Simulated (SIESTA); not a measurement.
SIESTA run on Sb₂Te₃ (P1, 5 atoms in the cell): self-consistent single point.

Computed with SIESTA with GGA PBE, numerical atomic orbitals TZP, PseudoDojo PBE standard norm-conserving potentials (rewritten from UPF to PSML).

The change in words: atoms moved at random. Reference geometry:
```xyz
5
Lattice="2.1152 1.2212 10.4113 -2.1152 1.2212 10.4113 0.0000 -2.4424 10.4113" Properties=species:S:1:pos:R:3 pbc="T T T"
Sb     0.0000     0.0000    18.8716
Sb     0.0000     0.0000    12.3624
Te     0.0000     0.0000    24.4420
Te     0.0000     0.0000     6.7921
Te     0.0000     0.0000     0.0000
```

Reference input (self-consistent single point, DFT, GGA PBE, numerical atomic orbitals TZP, PseudoDojo PBE standard norm-conserving potentials (rewritten from UPF to PSML)): XC.functional = GGA; XC.authors = PBE; potentials = PseudoDojo PBE standard; PAO.BasisSize = TZP; PAO.EnergyShift = 0.01 Ry; MeshCutoff = 350 Ry; kgrid.MonkhorstPack = 4 4 4; OccupationFunction = MP; OccupationMPOrder = 0; ElectronicTemperature = 0.05 eV; MaxSCFIterations = 150; SCF.Mixer.Method = Pulay. This run's input differs from it in these lines:

```diff
@@ -18,7 +18,7 @@
 %block AtomicCoordinatesAndAtomicSpecies
-    -0.000000000    0.000000000   35.662152716  1
-    -0.000000000    0.000000000   23.361602193  1
-     0.000000000   -0.000000000   46.188626238  2
-     0.000000000    0.000000000   12.835128671  2
-     0.000000000    0.000000000    0.000000000  2
+    -0.029666291   -0.038594188   35.653850041  1
+     0.056338772   -0.016428607   23.341061926  1
+     0.043935848    0.010966251   46.230178962  2
+     0.025745160    0.026582543   12.813034112  2
+    -0.096353490    0.017474001    0.009384777  2
 %endblock AtomicCoordinatesAndAtomicSpecies
```

Log, with long lists cut:

```
        iscf     Eharris(eV)        E_KS(eV)     FreeEng(eV)     dDmax    Ef(eV) dHmax(eV)
   scf:    1   -13501.191831   -13497.364934   -13497.364934  0.985475 -2.707179  5.142874
   scf:    2   -13498.310804   -13497.983819   -13497.983819  0.035211 -2.793398  3.427814
   scf:    3   -13498.305892   -13498.154920   -13498.154920  0.017767 -2.865511  2.569426
   scf:    4   -13498.455756   -13498.357479   -13498.357479  0.061774 -3.077843  1.113529
   scf:    5   -13498.401397   -13498.386288   -13498.386288  0.019183 -3.135415  0.302163
   [... 4 lines left out ...]
   scf:   10   -13498.389687   -13498.389683   -13498.389684  0.000156 -3.139405  0.005616
   scf:   11   -13498.389686   -13498.389685   -13498.389685  0.000112 -3.139140  0.005003
   scf:   12   -13498.389688   -13498.389687   -13498.389687  0.000289 -3.138250  0.001532
   scf:   13   -13498.389687   -13498.389687   -13498.389687  0.000094 -3.137977  0.000872
SCF Convergence by DM+H criterion
max |DM_out - DM_in|         :     0.0000942964
max |H_out - H_in|      (eV) :     0.0008717686
SCF cycle converged after 13 iterations

Using DM_out to compute the final energy and forces

siesta: E_KS(eV) =           -13498.3897

siesta: E_KS - E_eggbox =    -13498.3897

siesta: Atomic forces (eV/Ang):
     1    0.054262    0.134821    0.292248
     2   -0.151419    0.033963   -0.094043
     3   -0.043766   -0.021332    0.755584
     4   -0.177672   -0.099839   -0.881131
     5    0.319166   -0.047934   -0.072217
   Tot    0.000570   -0.000320    0.000441
   Max    0.881131
   Res    0.330660    sqrt( Sum f_i^2 / 3N )
   Max    0.881131    constrained

Stress tensor Voigt[x,y,z,yz,xz,xy] (kbar):      -37.02      -38.38      -37.15       -0.82       -0.63        0.26
   [... lines left out ...]
siesta: FreeEng =    -13498.389687
   [... lines left out ...]
siesta:    -0.023103    0.000161   -0.000390
siesta:     0.000161   -0.023954   -0.000510
siesta:    -0.000390   -0.000510   -0.023187

siesta: Cell volume =        161.355687 Ang**3

siesta: Pressure (static):
siesta:                Solid            Molecule  Units
siesta:           0.00025502         -0.00012357  Ry/Bohr**3
siesta:           0.02341486         -0.01134590  eV/Ang**3
siesta:          37.51474186        -18.17814366  kBar
```

The run converged in 13 iterations. Against the reference run the free energy goes down by 3.1 meV/atom, the pressure goes from 4.00 to 3.75 GPa, the largest force goes from 0.966 to 0.904 eV/Å and the gap on the mesh goes from 0.305 to 0.295 eV.

The starting cell comes from a database of computed structures (which also holds hypothetical and non-ambient phases and stackings), without a prior relaxation at this level. Its lattice was rescaled by a random factor within 2.5 % of one. For this run, on top of that: atoms moved at random. Spin-orbit coupling is off. Values carry the incompleteness of an atom-centred basis. With a pressure of about 4 GPa the cell is away from its equilibrium volume at this level.

Cost on one core of a shared machine: roughly 2 min.
